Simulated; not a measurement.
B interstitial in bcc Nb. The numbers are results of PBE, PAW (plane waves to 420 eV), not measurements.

Input:

Input:
```yaml
crystal:
  lattice:
    - [9.93269109, 0.0, 0.0]
    - [0.0, 9.93269109, 0.0]
    - [0.0, 0.0, 9.93269109]
  atoms:
    - { symbol: Nb, position: [0.0, 0.0, 0.0] }
    - { symbol: Nb, position: [0.1666666667, 0.1666666667, 0.1666666667] }
    - { symbol: Nb, position: [0.0, 0.0, 0.3333333333] }
    - { symbol: Nb, position: [0.1666666667, 0.1666666667, 0.5] }
    - { symbol: Nb, position: [0.0, 0.0, 0.6666666667] }
    - { symbol: Nb, position: [0.1666666667, 0.1666666667, 0.8333333333] }
    - { symbol: Nb, position: [0.0, 0.3333333333, 0.0] }
    - { symbol: Nb, position: [0.1666666667, 0.5, 0.1666666667] }
    - { symbol: Nb, position: [0.0, 0.3333333333, 0.3333333333] }
    - { symbol: Nb, position: [0.1666666667, 0.5, 0.5] }
    - { symbol: Nb, position: [0.0, 0.3333333333, 0.6666666667] }
    - { symbol: Nb, position: [0.1666666667, 0.5, 0.8333333333] }
    - { symbol: Nb, position: [0.0, 0.6666666667, 0.0] }
    - { symbol: Nb, position: [0.1666666667, 0.8333333333, 0.1666666667] }
    - { symbol: Nb, position: [0.0, 0.6666666667, 0.3333333333] }
    - { symbol: Nb, position: [0.1666666667, 0.8333333333, 0.5] }
    - { symbol: Nb, position: [0.0, 0.6666666667, 0.6666666667] }
    - { symbol: Nb, position: [0.1666666667, 0.8333333333, 0.8333333333] }
    - { symbol: Nb, position: [0.3333333333, 0.0, 0.0] }
    - { symbol: Nb, position: [0.5, 0.1666666667, 0.1666666667] }
    - { symbol: Nb, position: [0.3333333333, 0.0, 0.3333333333] }
    - { symbol: Nb, position: [0.5, 0.1666666667, 0.5] }
    - { symbol: Nb, position: [0.3333333333, 0.0, 0.6666666667] }
    - { symbol: Nb, position: [0.5, 0.1666666667, 0.8333333333] }
    - { symbol: Nb, position: [0.3333333333, 0.3333333333, 0.0] }
    - { symbol: Nb, position: [0.5, 0.5, 0.1666666667] }
    - { symbol: Nb, position: [0.3333333333, 0.3333333333, 0.3333333333] }
    - { symbol: Nb, position: [0.5, 0.5, 0.5] }
    - { symbol: Nb, position: [0.3333333333, 0.3333333333, 0.6666666667] }
    - { symbol: Nb, position: [0.5, 0.5, 0.8333333333] }
    - { symbol: Nb, position: [0.3333333333, 0.6666666667, 0.0] }
    - { symbol: Nb, position: [0.5, 0.8333333333, 0.1666666667] }
    - { symbol: Nb, position: [0.3333333333, 0.6666666667, 0.3333333333] }
    - { symbol: Nb, position: [0.5, 0.8333333333, 0.5] }
    - { symbol: Nb, position: [0.3333333333, 0.6666666667, 0.6666666667] }
    - { symbol: Nb, position: [0.5, 0.8333333333, 0.8333333333] }
    - { symbol: Nb, position: [0.6666666667, 0.0, 0.0] }
    - { symbol: Nb, position: [0.8333333333, 0.1666666667, 0.1666666667] }
    - { symbol: Nb, position: [0.6666666667, 0.0, 0.3333333333] }
    - { symbol: Nb, position: [0.8333333333, 0.1666666667, 0.5] }
    - { symbol: Nb, position: [0.6666666667, 0.0, 0.6666666667] }
    - { symbol: Nb, position: [0.8333333333, 0.1666666667, 0.8333333333] }
    - { symbol: Nb, position: [0.6666666667, 0.3333333333, 0.0] }
    - { symbol: Nb, position: [0.8333333333, 0.5, 0.1666666667] }
    - { symbol: Nb, position: [0.6666666667, 0.3333333333, 0.3333333333] }
    - { symbol: Nb, position: [0.8333333333, 0.5, 0.5] }
    - { symbol: Nb, position: [0.6666666667, 0.3333333333, 0.6666666667] }
    - { symbol: Nb, position: [0.8333333333, 0.5, 0.8333333333] }
    - { symbol: Nb, position: [0.6666666667, 0.6666666667, 0.0] }
    - { symbol: Nb, position: [0.8333333333, 0.8333333333, 0.1666666667] }
    - { symbol: Nb, position: [0.6666666667, 0.6666666667, 0.3333333333] }
    - { symbol: Nb, position: [0.8333333333, 0.8333333333, 0.5] }
    - { symbol: Nb, position: [0.6666666667, 0.6666666667, 0.6666666667] }
    - { symbol: Nb, position: [0.8333333333, 0.8333333333, 0.8333333333] }
    - { symbol: B, position: [0.166667, 0.166667, 0.0] }
  host:
    repeats: [3, 3, 3]
    atoms:
      - { symbol: Nb, position: [0.0, 0.0, 0.0] }
      - { symbol: Nb, position: [0.5, 0.5, 0.5] }
basis:
  ecutwfc: 420
  ecutrho_ratio: 4
  xc_grid: 2
kpoints:
  mp_grid: { grid: [4, 4, 4], shift: [0.5, 0.5, 0.5] }
hamiltonian:
  xc: pbe
  dispersion: none
  pseudopotentials: { kind: paw }
scf:
  n_extra_bands: 80
  occupations: { method: fermi_dirac, width: 0.05 }
relax:
  f_tol: 0.02
  max_steps: 90
checkpoint:
  write: qp0m0.run
  write_every: 1000
output:
  forces: true
```

Output (later SCF tables left out, long numbers rounded):

```
WARN the atoms were moved onto the symmetric positions of the space group found under crystal.symmetry.tolerance 1.0e-5 (fractional …
Relaxation: its limit of steps is 90 (relax.max_steps)
WARN dft: RAYON_NUM_THREADS=8 ignored (pool sized by the plan → 8); use --threads N
Pseudopotentials: kind: paw
Pseudopotential: Nb, paw, valence charge 13
Pseudopotential: B, paw, valence charge 3
Functional definition: PBE
Crystal: 55 atoms, lattice volume = 979.943 Å³
Basis set: ecut = 420 eV, 19213 PW (Γ), exchange–correlation on 144×144×144 points (8 copies of the dense FFT grid, shifted against one another)
Bands: 433, of which v1, the nominal top of the filled ones, is band 353 counted from 1 (352 counted from 0)
Symmetry: 16 space group operations
Space group: P4/mmm (ITA 123), of the structure as read, at distance tolerance 9.9e-5 Å
k-points: 6 of 64
Initial density: superposition of atomic densities (neutral atoms: chi_scale 0, normalization atom), corrected by the library's trained network
Initial wavefunctions: pseudopotential atomic-orbital guess
Eigensolver: davidson
Functional: x = pbe(κ = 0.804, μ = 0.219515), c = pbe(β = 0.066725)
SCF iter   1: F=—  HF=-245973.479035 eV  |F-HF|=—  |Δ(HF+E_count)|=         —  Δρ=4.73e-3  dr2=8.19e-1  ethr=1.77e-3  ⟨swp⟩=8.0  Hψ=10814  notcnv=0  defer=29
all-band conjugate gradients solve this SCF's bands
preconditioner: auto → Kerker (q_TF=auto, 2.583 Å⁻¹)
SCF iter   2: F=—  HF=-245973.428211 eV  |F-HF|=—  |Δ(HF+E_count)|=   5.08e-2  Δρ=2.70e-3  dr2=2.09e-1  ethr=1.16e-4  ⟨swp⟩=2.0  Hψ=3522  notcnv=0  defer=143
SCF iter   3: F=—  HF=-245973.417166 eV  |F-HF|=—  |Δ(HF+E_count)|=   1.10e-2  Δρ=4.16e-4  dr2=2.00e-3  ethr=2.97e-5  ⟨swp⟩=2.0  Hψ=2793  notcnv=0  defer=143
SCF iter   4: F=—  HF=-245973.418567 eV  |F-HF|=—  |Δ(HF+E_count)|=   1.40e-3  Δρ=1.20e-4  dr2=2.74e-4  ethr=2.84e-7  ⟨swp⟩=2.0  Hψ=4168  notcnv=0  defer=143
iter 5 did not close the SCF: its close was put off for the readings that it lacked (scf_convergence_deferred on its scf_iter line)
SCF iter   5: F=-245973.418552 eV  HF=-245973.418553 eV  |F-HF|=1.01e-6  |Δ(HF+E_count)|=   1.46e-5  Δρ=2.05e-5  dr2=3.46e-6  ethr=3.89e-8  ⟨swp⟩=2.0  Hψ=3247  notcnv=0  defer=150
SCF iter   6: F=-245973.418553 eV  HF=-245973.418553 eV  |F-HF|=8.50e-8  |Δ(HF+E_count)|=   8.50e-8  Δρ=3.55e-6  dr2=1.58e-7  ethr=4.91e-10  ⟨swp⟩=2.0  Hψ=7146  notcnv=0
SCF 1 converged in 6 iterations: F = -245973.418553 eV  dr2 = 1.58e-7
relax step   1: F+E_penalty+E_count = -245973.41855259 eV  Δ(F+E_penalty+E_count) = +0.000e0 eV  max|allowed force component| = 1.570e1 eV/Å  Δτ_max = 0.0000 Å  (6 SCF iters, dr2 threshold 1.00e-5 eV, accepted)
relax step   2: F+E_penalty+E_count = -245977.72457244 eV  Δ(F+E_penalty+E_count) = -4.306e0 eV  max|allowed force component| = 6.688e0 eV/Å  Δτ_max = 0.1950 Å  (6 SCF iters, dr2 threshold 1.00e-4 eV, accepted)
relax step   3: F+E_penalty+E_count = -245979.25464386 eV  Δ(F+E_penalty+E_count) = -1.530e0 eV  max|allowed force component| = 1.249e0 eV/Å  Δτ_max = 0.1916 Å  (6 SCF iters, dr2 threshold 1.00e-4 eV, accepted)
relax step   4: F+E_penalty+E_count = -245979.09216758 eV  Δ(F+E_penalty+E_count) = +1.625e-1 eV  max|allowed force component| = 1.440e0 eV/Å  Δτ_max = 0.1596 Å  (6 SCF iters, dr2 threshold 9.75e-5 eV, rejected (line search))
relax step   5: F+E_penalty+E_count = -245979.37608024 eV  Δ(F+E_penalty+E_count) = -1.214e-1 eV  max|allowed force component| = 1.854e-2 eV/Å  Δτ_max = 0.0687 Å  (7 SCF iters, accepted)
the relaxation is at rest under the 16 symmetry operations that the run kept from its start: a minimum is not shown …
SCF converged after 7 iterations
Free energy (F): -245979.376080 eV
Harris-Foulkes:  -245979.376080 eV  (|F-HF|=2.74e-9)
Internal energy: -245978.754570 eV  (E = F + TS)
E sigma→0 (E₀):  -245979.065325 eV
Entropy (-TS):   -0.621510 eV (-11.300 meV/atom)
Fermi energy:    17.726038 eV
--- Per-component energies (eV) ---
  E_band       = -3655.241465
  E_kinetic    = 21396.233007
  E_local      = -37646.212949  (includes V_loc(G=0)·N_el)
  E_nonlocal   = 6488.409121
  E_hartree    = 11740.557840
  E_xc         = -9524.962815
  E_vxc        = -11555.861151  (∫ρ·V_xc dr)
  E_paw        = -166044.365480  (= ΣΔE_a)
  E_vpaw       = -5818.925870  (= ΣTr[D̂ρ^β])
  E_aug_tail   = 0.000319  (compensation charges beyond the density's cutoff)
  E_ewald      = -72388.413614
  E_smearing   = -0.621510  (= −TS)
  E_closure    = 0.000000  (closes the sum)
  Σ components = -245979.376080   (vs F -245979.376080, Δ=0.00e0)
  [band-id]    e_kinetic+e_local+e_nonlocal+2·e_hartree+e_vxc+e_vpaw+e_augmentation_tail = -3655.241844   (vs E_band -3655.241465, Δ=-3.78e-4)
--- Forces (eV/Å), atoms counted from 1 ---
  atom   1  Nb     0.00053451     0.00053451     0.00000000
  atom   2  Nb    -0.00000000     0.00000000    -0.01853722
  atom   3  Nb    -0.00363758    -0.00363758    -0.01477686
  atom   4  Nb    -0.00000000     0.00000000     0.00000000
  atom   5  Nb    -0.00363758    -0.00363758     0.01477686
  atom   6  Nb    -0.00000000     0.00000000     0.01853722
  atom   7  Nb     0.00053451    -0.00053451     0.00000000
  atom   8  Nb     0.00000000    -0.01398161     0.00918405
  atom   9  Nb    -0.00363758     0.00363758    -0.01477686
  atom  10  Nb     0.00000000     0.00998669     0.00000000
  atom  11  Nb    -0.00363758     0.00363758     0.01477686
  atom  12  Nb    -0.00000000    -0.01398161    -0.00918405
  atom  13  Nb     0.00111353     0.00000000     0.00000000
  atom  14  Nb     0.00000000     0.01398161     0.00918405
  atom  15  Nb     0.01073285    -0.00000000     0.00290032
  atom  16  Nb     0.00000000    -0.00998669     0.00000000
  atom  17  Nb     0.01073285    -0.00000000    -0.00290032
  atom  18  Nb     0.00000000     0.01398161    -0.00918405
  atom  19  Nb    -0.00053451     0.00053451     0.00000000
  atom  20  Nb    -0.01398161     0.00000000     0.00918405
  atom  21  Nb     0.00363758    -0.00363758    -0.01477686
  atom  22  Nb     0.00998669     0.00000000     0.00000000
  atom  23  Nb     0.00363758    -0.00363758     0.01477686
  atom  24  Nb    -0.01398161     0.00000000    -0.00918405
  atom  25  Nb    -0.00053451    -0.00053451     0.00000000
  atom  26  Nb    -0.00224860    -0.00224860     0.00242109
  atom  27  Nb     0.00363758     0.00363758    -0.01477686
  atom  28  Nb     0.00319466     0.00319466     0.00000000
  atom  29  Nb     0.00363758     0.00363758     0.01477686
  atom  30  Nb    -0.00224860    -0.00224860    -0.00242109
  atom  31  Nb    -0.00111353     0.00000000     0.00000000
  atom  32  Nb    -0.00224860     0.00224860     0.00242109
  atom  33  Nb    -0.01073285     0.00000000     0.00290032
  atom  34  Nb     0.00319466    -0.00319466     0.00000000
  atom  35  Nb    -0.01073285     0.00000000    -0.00290032
  atom  36  Nb    -0.00224860     0.00224860    -0.00242109
  atom  37  Nb    -0.00000000     0.00111353     0.00000000
  atom  38  Nb     0.01398161    -0.00000000     0.00918405
  atom  39  Nb    -0.00000000     0.01073285     0.00290032
  atom  40  Nb    -0.00998669     0.00000000     0.00000000
  atom  41  Nb    -0.00000000     0.01073285    -0.00290032
  atom  42  Nb     0.01398161    -0.00000000    -0.00918405
  atom  43  Nb    -0.00000000    -0.00111353     0.00000000
  atom  44  Nb     0.00224860    -0.00224860     0.00242109
  atom  45  Nb     0.00000000    -0.01073285     0.00290032
  atom  46  Nb    -0.00319466     0.00319466     0.00000000
  atom  47  Nb     0.00000000    -0.01073285    -0.00290032
  atom  48  Nb     0.00224860    -0.00224860    -0.00242109
  atom  49  Nb     0.00000000     0.00000000     0.00000000
  atom  50  Nb     0.00224860     0.00224860     0.00242109
  atom  51  Nb     0.00000000     0.00000000    -0.00533966
  atom  52  Nb    -0.00319466    -0.00319466     0.00000000
  atom  53  Nb     0.00000000     0.00000000     0.00533966
  atom  54  Nb     0.00224860     0.00224860    -0.00242109
  atom  55  B     -0.00000000     0.00000000     0.00000000
  max |Σ_I F_I| component: 1.13e-17 eV/Å
--- Band table ---
  band table: none
--- Relaxed structure (5 steps of the walk, 4 accepted, 0 SCFs on fresh bases) ---
  F+E_penalty+E_count = -245979.37608024 eV   max|allowed force component| = 1.854e-2 eV/Å
  atoms:
    - { symbol: Nb, position: [0.003717, 0.003717, 4.64405e-20] }
    - { symbol: Nb, position: [0.166667, 0.166667, 0.212503] }
    - { symbol: Nb, position: [-0.006301, -0.006301, 0.338383] }
    - { symbol: Nb, position: [0.166667, 0.166667, 0.5] }
    - { symbol: Nb, position: [-0.006301, -0.006301, 0.661617] }
    - { symbol: Nb, position: [0.166667, 0.166667, 0.787497] }
    - { symbol: Nb, position: [0.003717, 0.329616, 4.64405e-20] }
    - { symbol: Nb, position: [0.166667, 0.500584, 0.165535] }
    - { symbol: Nb, position: [-0.006301, 0.339634, 0.338383] }
    - { symbol: Nb, position: [0.166667, 0.502017, 0.5] }
    - { symbol: Nb, position: [-0.006301, 0.339634, 0.661617] }
    - { symbol: Nb, position: [0.166667, 0.500584, 0.834465] }
    - { symbol: Nb, position: [-0.001195, 0.666667, 4.64405e-20] }
    - { symbol: Nb, position: [0.166667, 0.832749, 0.165535] }
    - { symbol: Nb, position: [0.001773, 0.666667, 0.332103] }
    - { symbol: Nb, position: [0.166667, 0.831316, 0.5] }
    - { symbol: Nb, position: [0.001773, 0.666667, 0.667897] }
    - { symbol: Nb, position: [0.166667, 0.832749, 0.834465] }
    - { symbol: Nb, position: [0.329616, 0.003717, 4.64405e-20] }
    - { symbol: Nb, position: [0.500584, 0.166667, 0.165535] }
    - { symbol: Nb, position: [0.339634, -0.006301, 0.338383] }
    - { symbol: Nb, position: [0.502017, 0.166667, 0.5] }
    - { symbol: Nb, position: [0.339634, -0.006301, 0.661617] }
    - { symbol: Nb, position: [0.500584, 0.166667, 0.834465] }
    - { symbol: Nb, position: [0.329616, 0.329616, 4.64405e-20] }
    - { symbol: Nb, position: [0.501320, 0.501320, 0.166619] }
    - { symbol: Nb, position: [0.339634, 0.339634, 0.338383] }
    - { symbol: Nb, position: [0.500895, 0.500895, 0.5] }
    - { symbol: Nb, position: [0.339634, 0.339634, 0.661617] }
    - { symbol: Nb, position: [0.501320, 0.501320, 0.833381] }
    - { symbol: Nb, position: [0.334528, 0.666667, 4.64405e-20] }
    - { symbol: Nb, position: [0.501320, 0.832013, 0.166619] }
    - { symbol: Nb, position: [0.331560, 0.666667, 0.332103] }
    - { symbol: Nb, position: [0.500895, 0.832438, 0.5] }
    - { symbol: Nb, position: [0.331560, 0.666667, 0.667897] }
    - { symbol: Nb, position: [0.501320, 0.832013, 0.833381] }
    - { symbol: Nb, position: [0.666667, -0.001195, 4.64405e-20] }
    - { symbol: Nb, position: [0.832749, 0.166667, 0.165535] }
    - { symbol: Nb, position: [0.666667, 0.001773, 0.332103] }
    - { symbol: Nb, position: [0.831316, 0.166667, 0.5] }
    - { symbol: Nb, position: [0.666667, 0.001773, 0.667897] }
    - { symbol: Nb, position: [0.832749, 0.166667, 0.834465] }
    - { symbol: Nb, position: [0.666667, 0.334528, 4.64405e-20] }
    - { symbol: Nb, position: [0.832013, 0.501320, 0.166619] }
    - { symbol: Nb, position: [0.666667, 0.331560, 0.332103] }
    - { symbol: Nb, position: [0.832438, 0.500895, 0.5] }
    - { symbol: Nb, position: [0.666667, 0.331560, 0.667897] }
    - { symbol: Nb, position: [0.832013, 0.501320, 0.833381] }
    - { symbol: Nb, position: [0.666667, 0.666667, 4.64405e-20] }
    - { symbol: Nb, position: [0.832013, 0.832013, 0.166619] }
    - { symbol: Nb, position: [0.666667, 0.666667, 0.332033] }
    - { symbol: Nb, position: [0.832438, 0.832438, 0.5] }
    - { symbol: Nb, position: [0.666667, 0.666667, 0.667967] }
    - { symbol: Nb, position: [0.832013, 0.832013, 0.833381] }
    - { symbol: B, position: [0.166667, 0.166667, 4.64405e-20] }
```
